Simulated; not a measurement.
ZnS: energy against volume

ZnS (zinc blende, F-43m, 20.162 Å³/atom at rest, cube axes along x, y and z) under an equal strain ε along all three axes. PBE in a plane-wave DFT program (PAW, default set), 420 eV, 10×10×10 Γ-centred mesh, Fermi-Dirac smearing 0.05 eV; ions are relaxed within the symmetry of each cell.

Here V stands for volume and E for E less E0.

```csv
volume (Å³/atom),E less E0 (meV/atom),pressure (GPa)
18.976,16.93,4.83
19.268,9.35,3.49
19.563,4.09,2.25
19.861,1.02,1.09
20.162,0.00,0.01
20.466,0.96,-1.00
20.773,3.78,-1.94
21.083,8.38,-2.81
21.396,14.66,-3.61
22.031,?,?
```

Fit E against V with the third-order Birch-Murnaghan form, a cubic in V^(-2/3), and predict the withheld value at V = 22.031.

With u = V^(-2/3) - 0.135, the rows have u = 0.005561, 0.004137, 0.002735, 0.001353, -0.000007, -0.001347, -0.002667, -0.003968, -0.005249. Least squares gives E = 0.001 + 13.7·u + 539548·u² + 947459·u³. Residuals (row less fit): 0.005, -0.009, -0.004, 0.010, -0.001, 0.001, -0.004, -0.003, 0.002; standard error 0.007 (degrees of freedom: 5). Its minimum lies at u = -0.000013, so V0 = (0.134987)^(-3/2) = 20.16. There d²E/du² = 1079000 and d³E/du³ = 5685000, so B0 = (4/9) × 20.16^(-7/3) × 1079000 × 0.160218 = 69.4 GPa (the last factor turns the table's units into GPa). At the withheld row, u = -0.007754, so E = 0.001 + 13.7 × (-0.007754) + 539548 × (-0.007754)² + 947459 × (-0.007754)³ = 31.893 meV/atom. The calculation gives 31.94 meV/atom, 0.047 meV/atom above the prediction (0.1 % of the calculated value). The row lies outside the fitted rows, so this is an extrapolation. From the scatter of the fitted rows alone, a prediction at this place has a standard error of 0.029 meV/atom, so the miss is 1.6 times that.

Other structures, which can take over under pressure, weren't tried. Rows are the converged runs of the series near zero and its far end; series whose fitted rows scatter by over a few per cent of the range, as at a crossing or softening among them, aren't shown in this form.
